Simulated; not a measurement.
**Defect calculation: Cu vacancy + Mn on the Cu site in fcc Cu**

Method: PBE, PAW (plane waves to 420 eV). Details: 32-site cell; 6×6×6 shifted k-points; start: the Cu site; Cu 2.57 Å away; no Hubbard U; energies good to tenths of an eV; the relaxation kept the symmetry of the starting site; relaxed from one start, so a lower configuration may exist.

Neighbours after relaxation, in Å: of the emptied site: Mn 2.49, Cu 2.53, Cu 2.53, Cu 2.53, Cu 2.54, Cu 2.54, Cu 2.54, Cu 2.54 (the shell may go on); of the Mn atom: Cu 2.55, Cu 2.55, Cu 2.55, Cu 2.55, Cu 2.58, Cu 2.58, Cu 2.61, Cu 2.61 (the shell may go on).

Formation energies E_f are those of the neutral cell. Chemical conditions: host crystal and elements as references (Δμ(Cu) = 0.00 eV, Δμ(Mn) = 0.00 eV; Mn taken from its element, since no compound that bounds it was computed at this level; only phases computed here count, gases as isolated molecules at 0 K). Reference phases: Cu: fcc Cu, Mn: fcc-type Mn, layered antiferromagnet (not the stable α-Mn).

```
charge  moment (μB)  largest move off a lattice site (Å)  E_f, host crystal and elements as references (eV)
------  -----------  -----------------------------------  -------------------------------------------------
0               4.2                                 0.08                                               1.49
```

The host is a metal, so the moment need not be a whole number, and the defect has no charge transition levels in a gap.

All states together cost very roughly 2.3 core-hours.
